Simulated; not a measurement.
System: antifluorite Na₂O. Method: PBEsol-D3(BJ) (plane waves, PAW).

Numerical settings: plane-wave cutoff 520 eV, 10×10×10 k mesh, Fermi–Dirac smearing 0.01 eV, scalar-relativistic PAW data made under PBE.

Energies at three volumes about the minimum:

```json
[
 {"V (Å³/atom)": "13.016", "E − E_lowest (meV/atom)": "0.95"},
 {"V (Å³/atom)": "13.282", "E − E_lowest (meV/atom)": "0.00"},
 {"V (Å³/atom)": "13.548", "E − E_lowest (meV/atom)": "0.88"}
]
```

Q: Fit a parabola by hand: where is the minimum, what lattice constant follows, and what is the bulk modulus?

A: Slopes: (0.00 − 0.95)/(13.282 − 13.016) = -3.571 and (0.88 − 0.00)/(13.548 − 13.282) = 3.308 meV/Å³. Curvature E″ = 2 × (3.308 − (-3.571))/(13.548 − 13.016) = 25.861 meV/Å⁶. From the middle of the first interval, the slope vanishes at V0 = 13.1490 − (-3.571)/25.861 = 13.287 Å³/atom. B = V0 E″ = 13.287 × 25.861 meV/Å³ × 0.1602 GPa per meV/Å³ = 55.1 GPa. With 12 atoms in the cube, a = (12 × 13.287)^(1/3) = 5.423 Å. The full Birch–Murnaghan fit to all volumes gives V0 = 13.282 Å³/atom and B0 = 55.3 GPa.

Measured, for comparison: lattice constant a 5.55 Å (room temperature, no zero-point or thermal correction; as tabulated in Shukla et al. (1998), arXiv:cond-mat/9803380).

The program is a quantum-chemistry and plane-wave code.
